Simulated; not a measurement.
## A computed series for PbO: response to strain

Consider PbO (space group P4/nmm, No. 129; a = 3.9696 Å, c = 4.7054 Å). Axes: x, y, z lie along a, b, c of the conventional cell.

Strains are applied to the cell and any free atomic positions relax.

Computed with PBEsol-D3(BJ), spin-orbit coupling left out.

Notes on the quantities. pressure: mean of the normal stresses, compression positive.

```json
[
 {"change": "base", "largest internal atomic displacement": "–", "smallest direct gap": "1.97 eV", "band gap": "0.90 eV", "shortest interatomic distance": "2.309 Å", "pressure": "0.0 kbar"},
 {"change": "uniaxial strain ε_zz = −3.00 %", "largest internal atomic displacement": "0.029 Å", "smallest direct gap": "1.88 eV", "band gap": "0.82 eV", "shortest interatomic distance": "2.306 Å", "pressure": "9.6 kbar"},
 {"change": "uniaxial strain ε_zz = −2.40 %", "largest internal atomic displacement": "0.023 Å", "smallest direct gap": "1.90 eV", "band gap": "0.84 eV", "shortest interatomic distance": "2.306 Å", "pressure": "7.5 kbar"},
 {"change": "uniaxial strain ε_zz = −1.80 %", "largest internal atomic displacement": "0.017 Å", "smallest direct gap": "1.92 eV", "band gap": "0.85 eV", "shortest interatomic distance": "2.307 Å", "pressure": "5.6 kbar"},
 {"change": "uniaxial strain ε_zz = −1.20 %", "largest internal atomic displacement": "0.012 Å", "smallest direct gap": "1.93 eV", "band gap": "0.87 eV", "shortest interatomic distance": "2.307 Å", "pressure": "3.6 kbar"},
 {"change": "uniaxial strain ε_zz = −0.60 %", "largest internal atomic displacement": "–", "smallest direct gap": "1.95 eV", "band gap": "0.88 eV", "shortest interatomic distance": "2.308 Å", "pressure": "1.7 kbar"}
]
```

Spin-orbit coupling, missing from the scalar runs, can matter with Pb. No phonon test of stability was made.
